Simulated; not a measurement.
Total energies of slabs of the (111) face of fluorite (13.146 Å² a face), relaxed in the 1x1 cell at growing thickness on one mesh; they count from the potentials' own zero. For a series of one composition E(N) = N·e + 2γA once the faces are apart.

Computed with PBE (plane waves to 420 eV, PAW).

```
slab      atoms N      E (eV)
--------  -------  ----------
6 atoms         6   -6879.015
9 atoms         9  -10318.823
12 atoms       12  -13758.634
15 atoms       15  -17198.445
18 atoms       18           ?
24 atoms       24  -27517.877
30 atoms       30  -34397.499
42 atoms       42  -48156.743
```

### Question
Fit a straight line y = a·x + b by least squares to the 7 complete rows (x: atoms N; y: E (eV)).

### Answer
the means are x̄ = 19.7142857 and ȳ = -22603.86229; Σ(x − x̄)² = 1005.4 and Σ(x − x̄)(y − ȳ) = -1152828.01, so a = -1146.60359 and b = ȳ − a·x̄ = 0.6085. The largest residual is 0.0019. The slope is the bulk energy an atom on this mesh, and γ = b/2A = 0.37 J/m² (1 eV/Å² = 16.02 J/m²); the thickest slab against a separate bulk run gives 0.37 J/m².

### Question
What does the line predict for the withheld row, 18 atoms, and what did the calculation give?

### Answer
the line gives -20638.256; the calculation gave -20638.256, a miss of 0.000, of the size of the fitted rows' scatter and rounding.
